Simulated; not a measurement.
**MoTe2: axis ratio against pressure**

MoTe2 (2H layered, P6_3/mmc, 22.688 Å³/atom at rest, c along z) under hydrostatic pressure, with the cell free. PBEsol-D3(BJ) in a plane-wave DFT program (PAW, default set), 420 eV, 11×11×3 Γ-centred mesh, Fermi-Dirac smearing 0.05 eV; ions are relaxed within the symmetry of each cell.

Here P stands for pressure and y for c/a.

```
pressure (GPa)    c/a
--------------  -----
-2.0            3.921
-1.0            3.897
0.0             3.882
0.3             3.878
0.7             3.874
1.5             3.867
5.0                 ?
```

Task: Using a straight line, estimate the missing y at P = 5.0 from the other rows, showing the fit.

Result: Means: P -0.083333, y 3.8865. About the means, the sum of products is -0.12005 and the sum of squares of P is 7.7883; the slope is their ratio. Least squares gives y = 3.8852 - 0.01541·P. Residuals (row less fit): 0.0050, -0.0036, -0.0032, -0.0026, -0.0004, 0.0049; standard error 0.0044 (degrees of freedom: 4). At the withheld row, y = 3.8852 - 0.01541 × 5.0 = 3.8082. The calculation gives 3.848, 0.0398 above the prediction (54.5 % of the range of y with the withheld value included). The row lies outside the fitted rows, so this is an extrapolation. From the scatter of the fitted rows alone, a prediction at this place has a standard error of 0.0094, so the miss is 4.2 times that.

The fall of c/a slows steadily as pressure rises, so the miss comes from curvature that a straight line can't follow. This level leaves no gap over 0.05 eV at pressure 5.0, where the mesh may be coarse. Other structures, which can take over under pressure, weren't tried. Rows are the converged runs of the series near zero and its far end; series whose fitted rows scatter by over a few per cent of the range, as at a crossing or softening among them, aren't shown in this form. Most that stay on the fit to the last digits aren't either.
